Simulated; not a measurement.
# BaO: response to strain

The reference is BaO in the rock salt structure (space group Fm-3m, No. 225; a = 5.573 Å). Axes: x, y, z lie along the cube axes.

Strains are applied to the cell and any free atomic positions relax; under biaxial strain the out-of-plane vector relaxes too.

Method: Kohn–Sham DFT with the PBE functional, run with PAW and 420 eV plane waves, without spin-orbit coupling.

Before the change:

```
Item       Result
--------  -------
Band gap  2.10 eV
```

Problem. The aim is a band gap between 1.77 eV and 1.90 eV. Which of these changes reaches it?
A) biaxial strain +1.38 %, plane normal [001], relaxed out of plane
B) uniaxial strain ε_yy = −0.58 %
C) isotropic strain +2.21 %
D) biaxial strain +1.34 %, plane normal [110], relaxed out of plane
E) isotropic strain −2.60 %

Solution. E, isotropic strain −2.60 %. It gives 1.82 eV; isotropic strain +2.21 % gives 2.28 eV; biaxial strain +1.34 %, plane normal [110], relaxed out of plane gives 2.12 eV; uniaxial strain ε_yy = −0.58 % gives 2.05 eV; biaxial strain +1.38 %, plane normal [001], relaxed out of plane gives 2.01 eV. Changes not listed may reach it too

A biaxial case was relaxed in a doubled cell and then solved in the primitive one. Stability against distortions was not tested.
